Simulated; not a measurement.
Start of a relaxation of zinc blende AlSb, (110) cell, strained to CdS (held in plane at the lattice of CdS):

```xyz
4
Lattice="4.1902 0.0000 0.0000 0.0000 5.9253 0.0000 0.0000 0.0000 4.5380" Properties=species:S:1:pos:R:3 pbc="T T T"
Al     0.0000     0.0000     0.0000
Sb     2.0951     1.4813     0.0000
Al     2.0951     2.9626     2.2690
Sb     0.0000     4.4440     2.2690
```

Calculation: PBE (plane waves to 420 eV, PAW). Scalar-relativistic, without spin–orbit coupling. Its k-point mesh 7×5×7, Fermi–Dirac width 0.01 eV.

Held fixed: cell quantities a, b, angles; free forces relaxed under 0.01 eV/Å.

### Question
What does it relax into, and how much energy is released?

### Answer
The energy falls by 0.064 eV, and the end has space group Imm2, which the start had and the run cannot lower.

```xyz
4
Lattice="4.1902 0.0000 0.0000 0.0000 5.9253 0.0000 0.0000 0.0000 4.5582" Properties=species:S:1:pos:R:3 pbc="T T T"
Al     0.0000    -0.0449     0.0000
Sb     2.0951     1.5262     0.0000
Al     2.0951     2.9178     2.2791
Sb     0.0000     4.4888     2.2791
```
